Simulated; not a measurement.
Structure of liquid or glassy (it is in mid-quench) Al$_{32}$O$_{42}$ (periodic cell): The frame is taken from the quench, at a set temperature of 1885 K (mean kinetic temperature of the ramp that ends there 1940 K), run with the CHGNet potential and a short-range wall. O atoms were pushed apart under 1.9 Å during the dynamics, to hinder bonds among them. The volume is set by the preparation, not predicted. It is a model cell: composition and starting density were chosen by hand, and all elements were melted together. Formal charges leave 12 electrons over. Levels lie close to the Fermi energy in this frame, and no moments were tried. The stretch lasted under a few ps.

```xyz
74
Lattice="9.3233 0.0000 0.0000 0.0000 9.3233 0.0000 0.0000 0.0000 9.3233" Properties=species:S:1:pos:R:3 pbc="T T T"
Al     8.2632     6.3129     5.2554
Al     4.6144     0.6157     8.0387
Al     1.8627     5.5191     9.2007
Al     7.2752     1.3152     2.3251
Al     4.8223     3.7925     0.2959
Al     2.3402     3.2077     2.2068
Al     5.1718     6.5768     5.3954
Al     7.2240     4.4720     7.3575
Al     8.9431     7.3802     7.5072
Al     2.7109     8.0808     2.2807
Al     7.1599     1.2557     8.5986
Al     5.9526     8.6378     6.2536
Al     7.4316     2.1853     5.9316
Al     6.4621     3.7854     3.9501
Al     1.8814     6.8330     5.8339
Al     6.6717     7.3790     9.1594
Al     1.9553     0.6400     9.2017
Al     1.7413     1.6422     6.8087
Al     0.9152     6.2508     3.4408
Al     1.1572     1.0759     2.6862
Al     9.1673     9.0157     4.6893
Al     4.1362     5.4390     2.5370
Al     4.4493     1.3541     1.4981
Al     0.0950     2.4216     4.4513
Al     0.3453     4.4907     7.2365
Al     5.6498     8.4300     3.2470
Al     7.1366     6.1688     3.0080
Al     7.9683     3.9628     0.6715
Al     8.7494     7.9431     1.2304
Al     3.1775     4.1804     5.2340
Al     3.8087     6.7582     8.2764
Al     3.4714     1.0092     4.9250
O      8.6778     0.3515     3.0027
O      3.3388     0.5302     2.9147
O      5.0476     7.9112     8.4200
O      4.3913     7.2724     2.7362
O      5.6668     0.7088     2.5570
O      0.3871     4.1432     9.2899
O      7.4154     2.1631     3.7161
O      5.9002     3.1102     5.7355
O      8.7172     7.0622     9.0801
O      5.2631     2.0996     9.0413
O      0.2516     7.5352     5.8724
O      3.5615     6.3287     6.6102
O      0.6536     2.5659     2.7699
O      6.4257     4.3128     8.8302
O      3.5283     1.2035     6.7864
O      2.1216     4.9637     2.3720
O      0.8971     0.5278     8.0114
O      1.1570     8.7871     1.2607
O      7.4241     4.6221     2.2869
O      6.9912     8.9153     0.4362
O      3.5204     4.9055     8.7999
O      4.0416     3.4973     2.0143
O      1.8637     3.4336     6.5373
O      1.0719     6.1638     7.3743
O      4.4237     5.0898     4.5244
O      1.7347     7.8793     4.0363
O      3.7866     0.1413     0.4200
O      2.0701     5.4881     4.8733
O      8.0576     5.8380     7.0031
O      7.6591     2.1930     0.9096
O      6.8347     5.6169     4.7767
O      8.8739     3.7395     5.3729
O      3.3205     2.6963     4.1687
O      7.3403     8.3107     4.7480
O      4.8494     9.0984     5.0007
O      8.2166     2.7017     7.8453
O      2.2585     2.0384     0.7752
O      8.8673     1.2030     5.5126
O      8.7272     7.0133     2.7365
O      2.5647     6.9291     0.5219
O      6.4012     0.7862     7.0692
O      1.7993     0.8064     5.3668
```

The numbers are results of PBE, scalar-relativistic without spin-orbit coupling (plane waves to 420 eV, PAW), not measurements. Sampling: one k-point at (1/4, 1/4, 1/4); Fermi-Dirac width 0.1 eV; no spin polarisation. One k-point is coarse where levels lie close to the Fermi energy, as here: forces can move by some tenths of an eV/Å on a denser mesh.

What static pressure (without the ions' kinetic part) does the frame have on this sampling and cutoff?

8.05 GPa

Give the DFT forces beside those of the CHGNet potential, and the mean absolute difference of the components.


| atom | Fx | Fy | Fz | Fx CHGNet | Fy CHGNet | Fz CHGNet |
|---|---|---|---|---|---|---|
| Al1 | 2.37 | 1.27 | -0.42 | 2.07 | 1.08 | 0.15 |
| Al2 | -0.84 | 0.15 | 1.98 | -0.59 | -0.21 | 1.40 |
| Al3 | -2.06 | -2.40 | 1.04 | -1.82 | -2.18 | 0.73 |
| Al4 | 1.42 | -2.14 | -1.03 | 1.02 | -1.65 | -1.29 |
| Al5 | -0.26 | 2.25 | -0.99 | -0.33 | 1.02 | -1.11 |
| Al6 | -0.91 | 0.56 | 0.35 | -0.64 | -0.06 | 0.46 |
| Al7 | -1.19 | -2.73 | 0.10 | -1.24 | -2.45 | 0.12 |
| Al8 | -3.69 | -3.91 | -0.86 | -2.73 | -3.85 | -0.72 |
| Al9 | -0.06 | 1.67 | -1.23 | 0.69 | 0.50 | -0.97 |
| Al10 | 1.11 | 1.00 | -0.50 | 0.22 | 0.54 | -0.71 |
| Al11 | 1.81 | 1.33 | 2.89 | 1.39 | 1.42 | 2.15 |
| Al12 | 3.34 | -2.94 | -1.70 | 1.84 | -1.61 | -0.93 |
| Al13 | -0.49 | 0.01 | 0.85 | -0.76 | 0.37 | 1.01 |
| Al14 | -0.36 | 0.21 | 1.01 | -0.38 | -0.50 | 1.43 |
| Al15 | 2.12 | 0.59 | 0.81 | 1.73 | 0.83 | 1.10 |
| Al16 | -1.57 | -2.05 | -1.06 | -1.25 | -1.79 | -0.85 |
| Al17 | 2.48 | -2.47 | 5.06 | 2.32 | -1.81 | 4.17 |
| Al18 | -0.63 | 0.69 | 1.61 | -0.37 | 0.69 | 1.71 |
| Al19 | 0.17 | -2.50 | 1.43 | 1.85 | -1.32 | 0.71 |
| Al20 | 1.94 | -8.76 | -2.79 | 2.18 | -7.81 | -2.38 |
| Al21 | -1.09 | -2.07 | -0.10 | 0.02 | -1.39 | -0.15 |
| Al22 | 0.44 | -0.16 | 1.03 | -0.78 | 0.01 | 1.18 |
| Al23 | -2.38 | -0.02 | 0.65 | -1.98 | 0.13 | 0.24 |
| Al24 | -0.22 | 1.82 | -1.00 | 0.05 | 1.33 | -1.00 |
| Al25 | 1.98 | -2.73 | -1.23 | 1.18 | -2.44 | -0.63 |
| Al26 | 0.57 | -1.41 | 1.98 | 0.12 | -1.25 | 1.41 |
| Al27 | -0.80 | 2.09 | -1.94 | -1.27 | 2.16 | -1.37 |
| Al28 | 0.18 | -0.52 | 0.34 | 0.51 | -0.58 | -0.51 |
| Al29 | 0.63 | 2.30 | 1.16 | 0.92 | 2.23 | 0.85 |
| Al30 | -1.99 | -1.84 | 0.63 | -1.84 | -2.15 | 0.59 |
| Al31 | 0.02 | -1.39 | 1.72 | -0.61 | -1.02 | 1.41 |
| Al32 | 1.50 | 0.00 | -2.11 | 0.82 | 0.41 | -1.54 |
| O33 | 2.31 | -0.95 | -1.32 | 1.69 | -0.93 | -0.85 |
| O34 | -3.04 | -0.46 | -0.45 | -2.01 | -0.70 | 0.04 |
| O35 | 0.72 | 1.67 | -1.38 | 1.19 | 0.71 | -0.41 |
| O36 | -3.44 | 0.20 | -0.55 | -1.78 | 0.18 | -0.66 |
| O37 | 1.10 | 0.45 | -0.95 | 0.77 | 0.12 | -0.44 |
| O38 | 0.54 | 2.72 | -1.07 | 0.16 | 2.25 | -0.63 |
| O39 | -0.69 | 4.97 | 4.06 | -0.10 | 4.42 | 3.73 |
| O40 | 2.20 | 1.18 | -0.39 | 2.05 | 0.72 | -0.58 |
| O41 | -0.16 | -0.82 | 4.18 | -0.21 | -0.71 | 2.68 |
| O42 | -0.52 | -1.31 | 1.01 | -0.44 | -0.95 | 0.43 |
| O43 | -1.01 | 3.42 | -1.02 | -1.37 | 2.58 | -1.83 |
| O44 | -0.28 | 1.64 | -0.78 | 0.48 | 1.15 | -0.79 |
| O45 | -0.08 | 5.66 | 0.73 | -0.77 | 5.25 | 0.47 |
| O46 | -0.10 | 0.60 | 2.29 | -0.40 | 0.74 | 2.43 |
| O47 | 1.08 | 0.28 | 1.96 | 0.90 | 0.40 | 1.25 |
| O48 | -0.19 | 1.89 | -0.34 | -0.05 | 1.43 | -0.09 |
| O49 | -1.34 | 0.65 | -3.46 | -1.35 | 0.45 | -3.19 |
| O50 | 0.00 | 1.86 | 1.12 | -0.12 | 1.36 | 0.89 |
| O51 | 0.63 | -1.92 | -0.22 | 0.28 | -1.34 | -0.01 |
| O52 | 2.56 | 4.18 | 0.80 | 1.44 | 2.90 | 0.42 |
| O53 | 0.59 | -0.86 | 0.11 | 1.11 | -0.80 | 0.07 |
| O54 | 3.09 | -1.59 | -2.82 | 2.86 | -0.45 | -2.50 |
| O55 | -0.38 | 0.09 | 1.06 | 0.02 | 0.03 | 0.76 |
| O56 | 2.11 | -1.92 | 2.92 | 1.50 | -0.79 | 2.36 |
| O57 | 2.25 | 1.04 | -1.96 | 2.38 | 1.52 | -2.07 |
| O58 | -0.05 | -0.60 | -2.19 | -0.35 | -0.83 | -1.66 |
| O59 | -1.41 | 0.00 | -2.28 | -0.85 | -0.07 | -1.81 |
| O60 | -1.92 | -1.19 | -1.99 | -2.38 | -0.90 | -1.78 |
| O61 | 1.11 | 0.36 | -0.60 | 1.01 | 1.82 | -0.49 |
| O62 | -0.03 | -0.08 | -0.87 | 0.02 | -0.09 | -0.45 |
| O63 | -2.39 | -2.42 | -1.80 | -2.19 | -1.87 | -1.29 |
| O64 | -1.46 | 0.96 | 1.83 | -1.40 | 1.10 | 1.03 |
| O65 | -1.05 | 0.57 | 1.37 | -0.93 | 0.39 | 0.98 |
| O66 | 0.92 | 0.21 | 1.06 | 0.81 | -0.13 | 1.09 |
| O67 | -1.45 | 1.45 | -1.76 | -1.05 | 0.89 | -1.76 |
| O68 | -1.86 | 0.09 | -2.67 | -1.87 | 0.00 | -2.28 |
| O69 | -0.26 | 2.18 | 2.25 | -0.33 | 1.83 | 2.11 |
| O70 | -1.58 | -0.54 | 2.13 | -1.67 | -0.67 | 1.81 |
| O71 | 1.30 | 0.02 | -1.83 | 0.71 | -0.50 | -0.50 |
| O72 | 1.02 | 1.37 | -0.44 | 1.43 | 1.70 | -0.05 |
| O73 | -0.55 | 0.80 | 0.53 | -0.14 | 0.78 | 0.27 |
| O74 | -1.79 | -1.74 | -3.96 | -1.38 | -1.61 | -3.38 |
(forces in eV/Å)
Mean absolute difference 0.413 eV/Å against an r.m.s. DFT component of 1.82 eV/Å.
